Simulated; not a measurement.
Consider the energy of one form of B over another. The value is E(A) − E(B), in meV per atom.

A: B (Pm-3m), 6 atoms in the cell; this is a structure built by hand that this text hasn't matched to a measured one, k-point mesh 8×8×8 on the run's own vectors.
```xyz
6
Lattice="4.1578 0.0000 0.0000 0.0000 4.1578 0.0000 0.0000 0.0000 4.1578" Properties=species:S:1:pos:R:3 pbc="T T T"
B      0.8118     2.0789     2.0789
B      3.3460     2.0789     2.0789
B      2.0789     0.8118     2.0789
B      2.0789     3.3460     2.0789
B      2.0789     2.0789     0.8118
B      2.0789     2.0789     3.3460
```

B: B (R-3m), 12 atoms in the cell, k-point mesh 8×8×8 on the run's own vectors.
```
B
1.0
   -2.44932     4.24234     0.00000
   -4.89863     0.00000     0.00000
   -2.44932     1.41411     4.18209
B
12
Direct
  0.65407   0.01028   0.32537
  0.34593   0.98972   0.67463
  0.01028   0.01028   0.32537
  0.98972   0.98972   0.67463
  0.01028   0.65407   0.32537
  0.98972   0.34593   0.67463
  0.63062   0.22103   0.92732
  0.36938   0.77897   0.07268
  0.22103   0.22103   0.92732
  0.77897   0.77897   0.07268
  0.22103   0.63062   0.92732
  0.77897   0.36938   0.07268
```

All numbers come from an electronic-structure code, plane waves with PAW, the program's default PAW set, cutoff 500 eV. The structures are at rest with PBE; other levels are single points on them. Neutral cells; Fermi-Dirac smearing of at most 0.05 eV in the solids, energies taken to zero width. The lattices are those relaxed with PBE, so at other levels the solids can be strained. A dispersion term (D3(BJ), or D4 for r2SCAN) was computed beside these levels and is taken off wherever the name lacks it. Nuclei at rest; no vibrational terms. No structure search was made; lower ones may exist. No phonons were computed, so the higher form may be unstable once its symmetry is let go.

Problem. What value does r2SCAN give?

Solution. 527 meV/atom for A less B, so B (R-3m) (B) lies lower.
